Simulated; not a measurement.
For Ge (model structure, started from the C4 type, I4/mmm, No. 139, 4 atoms in the primitive cell; a and c are those of the conventional body-centred cell, with 8 atoms), PBE (PAW) gives:

- equilibrium lattice constant a: 7.052 Å
- c axis length: 4.071 Å
- cohesive energy: 3.65 eV/atom

Q: What does r²SCAN (PAW) give for the same quantities?

A: 
- lattice constant a: 6.948 Å (shrinks by 1.5 %)
- lattice parameter c: 4.010 Å (decreases by 1.5 %)
- cohesive energy: 3.78 eV/atom (increases by 0.13 eV/atom)

Changes are worked out from the printed values.

Unless a cell is named, each level is at its own relaxed cell (PBE 25.31, r²SCAN 24.20 Å³/atom).

The program's density-functional and Hartree–Fock values are scalar-relativistic unless marked +SOC, with PAW data made under PBE.

A model structure was made by putting elements into a prototype or built by hand; it is no filed structure, need not be a known phase, and can be a saddle point held by its symmetry.
